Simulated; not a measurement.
Consider a 16-atom cell of (Cd,Be)Te started in the zinc blende structure, site fractions Cd 0.625, Be 0.375, short-range order -0.07 among the nearest mixed sites (0 is random, a negative value favours unlike neighbours), space group R3m at the end, an ordered arrangement that its symmetry holds. Its start:

```yaml
crystal:
  lattice:
    - [0.00000, 6.06754, 6.06754]
    - [6.42174, -0.35420, 6.42174]
    - [6.06754, 6.06754, 0.00000]
  atoms:
    - { symbol: Cd, position: [0.99572, 0.98346, 0.02511] }
    - { symbol: Cd, position: [0.99572, 0.98346, 0.49572] }
    - { symbol: Be, position: [0.00457, 0.49768, 0.99887] }
    - { symbol: Cd, position: [0.00059, 0.49823, 0.50059] }
    - { symbol: Cd, position: [0.51070, 0.96789, 0.01070] }
    - { symbol: Cd, position: [0.52511, 0.98346, 0.49572] }
    - { symbol: Be, position: [0.49887, 0.49768, 0.99887] }
    - { symbol: Be, position: [0.49887, 0.49768, 0.50457] }
    - { symbol: Te, position: [0.11212, 0.18073, 0.10358] }
    - { symbol: Te, position: [0.12459, 0.12624, 0.62459] }
    - { symbol: Te, position: [0.14478, 0.60892, 0.10153] }
    - { symbol: Te, position: [0.14477, 0.60891, 0.64477] }
    - { symbol: Te, position: [0.60358, 0.18073, 0.10358] }
    - { symbol: Te, position: [0.60358, 0.18073, 0.61212] }
    - { symbol: Te, position: [0.63490, 0.59529, 0.13490] }
    - { symbol: Te, position: [0.60153, 0.60891, 0.64478] }
```

The mixing enthalpy is taken against the end members in the zinc blende type, relaxed in the same cell and mesh.

Level of theory: PBE (plane waves to 420 eV, PAW). Scalar-relativistic, without spin–orbit coupling; with elements this heavy it can move edges by tenths of an eV. Its k-point mesh 4×4×4, Fermi–Dirac width 0.01 eV.

| end member | weight | volume per atom (Å³) | PBE gap (eV) |
|---|---|---|---|
| CdTe | 0.625 | 36.26 | 0.58 |
| BeTe | 0.375 | 22.67 | 2.02 |

Task: Predict the alloy's volume, bond lengths, mixing enthalpy and gap.

Result: The volume per atom comes out as 30.83 Å³, the Cd–Te bonds (within 1.22 times the sum of covalent radii) is 2.820 Å on average, from 2.769 to 2.854 (20) and the Be–Te bonds (within 1.22 times the sum of covalent radii) is 2.565 Å on average, from 2.462 to 2.691 (12). The mixing enthalpy per site of the mixed sublattice is 165 meV. The departure of the mean lattice parameter from Vegard's line is +0.2 % and the PBE gap over the mesh and listed points off it comes out as 1.16 eV.
